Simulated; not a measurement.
Consider this model of amorphous Si30C12N24.

```
CELL_PARAMETERS angstrom
      9.19452     0.00000     0.00000
      0.00000     9.19452     0.00000
      0.00000     0.00000     9.19452
ATOMIC_POSITIONS crystal
  Si 0.60408 0.54731 0.88650
  Si 0.05051 0.70396 0.49364
  Si 0.19328 0.46831 0.65534
  Si 0.11377 0.21435 0.15360
  Si 0.72417 0.99488 0.56222
  Si 0.61992 0.48543 0.33846
  Si 0.99179 0.40482 0.40967
  Si 0.04772 0.21807 0.72921
  Si 0.34395 0.06543 0.08618
  Si 0.82705 0.08229 0.12323
  Si 0.33416 0.65951 0.71757
  Si 0.38139 0.41032 0.08326
  Si 0.29182 0.77944 0.49918
  Si 0.53046 0.89849 0.98019
  Si 0.90248 0.95472 0.80897
  Si 0.84215 0.45271 0.65038
  Si 0.80701 0.18867 0.42642
  Si 0.53339 0.16704 0.22827
  Si 0.33400 0.31037 0.39161
  Si 0.62797 0.82789 0.29154
  Si 0.84124 0.67287 0.06059
  Si 0.44556 0.03815 0.52738
  Si 0.89441 0.39256 0.97546
  Si 0.39231 0.30948 0.74713
  Si 0.05225 0.14582 0.47460
  Si 0.73939 0.74035 0.75917
  Si 0.35813 0.73548 0.24180
  Si 0.04587 0.65982 0.84117
  Si 0.23772 0.94440 0.78550
  Si 0.11966 0.60433 0.17518
  C  0.63781 0.08423 0.72108
  C  0.00780 0.57261 0.65142
  C  0.78292 0.39623 0.44963
  C  0.01374 0.55376 0.01559
  C  0.50852 0.15268 0.68560
  C  0.08357 0.90914 0.17542
  C  0.47089 0.88071 0.16672
  C  0.93014 0.92240 0.17962
  C  0.73018 0.06784 0.84299
  C  0.68318 0.03852 0.98366
  C  0.13857 0.28935 0.33799
  C  0.81618 0.80751 0.20692
  N  0.58663 0.91742 0.46480
  N  0.93867 0.23879 0.07972
  N  0.70283 0.56005 0.72150
  N  0.71600 0.14281 0.26355
  N  0.88949 0.77230 0.88733
  N  0.73732 0.50927 0.01869
  N  0.20071 0.31572 0.77629
  N  0.30312 0.56249 0.16059
  N  0.89637 0.32890 0.78968
  N  0.27524 0.25836 0.06813
  N  0.16543 0.03314 0.15275
  N  0.82966 0.86482 0.64814
  N  0.16317 0.78538 0.18596
  N  0.49458 0.36491 0.24806
  N  0.34696 0.39075 0.55971
  N  0.19722 0.76306 0.81174
  N  0.06887 0.03990 0.80683
  N  0.41538 0.14286 0.37804
  N  0.55642 0.65151 0.31443
  N  0.58961 0.74526 0.87986
  N  0.29870 0.94804 0.60049
  N  0.37061 0.98964 0.91152
  N  0.04143 0.57579 0.35094
  N  0.46400 0.42194 0.90322
```

Methods: PBE, scalar-relativistic without spin-orbit coupling; r2SCAN, scalar-relativistic without spin-orbit coupling; HSE06, scalar-relativistic without spin-orbit coupling. Neutral PBE cell, which sets geometry, pressure and energy: sampling: a 2×2×2 Γ-centred mesh; Fermi-Dirac width 0.02 eV; no spin polarisation. Exact exchange is cut at the faces of this 9 Å cell, which leaves hybrid gaps a finite-size error.

A CHGNet melt-quench gave the starting glass, which DFT then relaxed. N atoms were pushed apart under 1.9 Å during the dynamics, to hinder bonds among them. The hot cell started wider than the set density and was brought back towards it in steps. It is the lowest in DFT energy of 2 quenches. It is a model cell: composition and starting density were chosen by hand, and all elements were melted together. No dispersion term was used. Its density started from a set value of 2.83 and ended at 2.83 g/cm³. Cooling (nominally 120 K/ps over its main leg) ran many orders faster than in experiment, which tends to leave more defects and strain. One small periodic cell is one sample of the glass; other quenches scatter about these values. The volume was held where the preparation left it.

Question: Give the pressure, the energy against reference phases and the spacing of the highest filled and lowest empty levels.

Answer: 
```json
{
 "Pressure on a 2×2×2 Γ-centred mesh": "0.1 kbar",
 "Largest force and stress component on that mesh (the relaxation ran on the zone centre alone)": "0.45 eV/Å and 2.4 GPa",
 "Energy relative to beta Si3N4 + 6H silicon carbide (lowest mix at this level among the phases computed, not always the ambient ones)": "0.561 eV/atom",
 "Gap on a 2×2×2 Γ-centred mesh (PBE)": "0.22 eV",
 "Gap at the zone centre (PBE)": "0.43 eV",
 "Gap at the zone centre (r2SCAN)": "0.49 eV",
 "Gap at the zone centre (HSE06)": "0.98 eV",
 "Distance between the nearest levels spread over more than a fifth of the atoms or a third of the atoms of their main element (six at least) (PBE, zone centre)": "0.43 eV"
}
```

Question: At PBE and the zone centre, how localised are the states just below and above the Fermi level (participation number: the atoms over which a state spreads)?

Answer: The highest filled state is spread over 11.4 atoms' worth, largest on C38, with weights by element (charge in smoothed Voronoi cells) C 0.51, Si 0.25, N 0.24. The lowest empty state is spread over 16.2 atoms' worth, largest on C40, with weights by element (charge in smoothed Voronoi cells) C 0.51, Si 0.32, N 0.17.

So small a spacing is comparable with the bands' dispersion over the mesh, so it is a value of this cell and mesh.

Cut-offs for bonds: Si-Si 2.60 Å, Si-C 2.19 Å, Si-N 2.22 Å, C-C 1.78 Å, C-N 1.76 Å, N-N 1.70 Å. Two cations that share two anions don't count as bonded, nor two that share one unless they lie closer than Si-Si 2.38 Å, Si-C 2.00 Å, C-C 1.63 Å.

A PBE run started with 1 μB on atoms that lack a bond or may hold spare charge lost its moments; other starts weren't tried.
